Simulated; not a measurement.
Base system: Pd in the fcc (Cu type) structure (space group Fm-3m, No. 225; relaxed with 0.1 eV smearing).

```yaml
crystal:
  lattice:
    - [0.00000, 1.97275, 1.97275]
    - [1.97275, 0.00000, 1.97275]
    - [1.97275, 1.97275, 0.00000]
  atoms:
    - { symbol: Pd, position: [0.00000, 0.00000, 0.00000] }
```

Cartesian axes are those of the cell as printed.

Calculations: PBE, PAW, 420 eV (scalar-relativistic without spin-orbit coupling).

The change: the cell is stretched by 3.76 % along z with no lateral relaxation, atoms relaxed at fixed cell.

Task: Predict the stress tensor and what it implies for the stiffness.

Result: Stress of the strained cell less that of the base (GPa, compression positive):
```
   -4.8     0.0     0.0
    0.0    -4.8     0.0
    0.0     0.0    -6.7
```

Then −Δσ_ii/ε with ε = 0.0376 gives secant stiffness values (nonlinear terms included at this strain): C33 ≈ 179 GPa, C13 ≈ 129 GPa and C23 ≈ 129 GPa.

As a check, the harmonic strain energy −½ V₀ Δσ:ε is 12 meV/atom; the computed energy rise is 13 meV/atom.

No phonon test of stability was made. All final runs are without spin polarisation. Pd lies near a magnetic instability that expansion can trigger; it was not tested.
